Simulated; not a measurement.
# PbF2: stress against strain

PbF2 (fluorite, Fm-3m, 18.007 Å³/atom at rest, cube axes along x, y and z) under a strain ε along a cube axis (axis z), the other axes held. PBE in a plane-wave DFT program (PAW, default set), 420 eV, 10×10×10 Γ-centred mesh, Fermi-Dirac smearing 0.05 eV; ions are relaxed within the symmetry of each cell. Stress is positive for a compressed cell.

Here s stands for strain and y for stress zz.

```csv
strain (%),stress zz (GPa)
-3.00,?
-1.50,1.57
-1.00,1.04
-0.50,0.52
0.00,0.00
0.50,-0.51
1.00,-1.01
1.50,-1.50
```

**Question.** Fit y against s with a straight line, and predict the withheld value at s = -3.00.

**Answer.** Means: s 0, y 0.016. About the means, the sum of products is -7.1700 and the sum of squares of s is 7.0000; the slope is their ratio. Least squares gives y = 0.016 - 1.0243·s. Residuals (row less fit): 0.018, 0.000, -0.008, -0.016, -0.014, -0.002, 0.020; standard error 0.016 (degrees of freedom: 5). The slope gives the elastic constant C11 = 102 ± 0.6 GPa. At the withheld row, y = 0.016 - 1.0243 × (-3.0) = 3.089 GPa. The calculation gives 3.22 GPa, 0.131 GPa above the prediction (2.8 % of the range of y in the table with the withheld value filled in). The row lies outside the fitted rows, so this is an extrapolation. From the scatter of the fitted rows alone, a prediction at this place has a standard error of 0.025 GPa, so the miss is 5.2 times that.

One order more, fitted to all 13 runs of the series, follows each within 0.01, so the miss is the next term of a smooth law. PbF2 is here the β form. Rows are the converged runs of the series near zero and its far end; series whose fitted rows scatter by over a few per cent of the range, as at a crossing or softening among them, aren't shown in this form. Most that stay on the fit to the last digits aren't either.
